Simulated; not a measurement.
Li on the Ga site (Li_Ga) in wurtzite GaN: one set of geometries, relaxed with PBE, evaluated (PAW, plane waves to 420 eV, 500 eV under r2SCAN) with PBE, r2SCAN.

Set-up: 96-site cell; 2×2×2 shifted k-points; start: the Ga site; charged states image-corrected; corrections pass 1 eV, so highly charged states may be off by several tenths; flagged in the runs: a host whose relaxation on this sampling wasn't shown to rest.

```tsv
quantity	PBE	r2SCAN
host gap (eV)	1.71	2.12
ε(−1/−2) above the VBM (eV)	0.70	0.77
largest moment on one atom at charge −1 (μB)	0.18	0.22
```

PBE narrows the gap by 0.41 eV against r2SCAN, the highest level run, and puts the level shown 0.070 eV lower above the valence-band maximum (from the rounded values).

The program is a code for electronic structure.
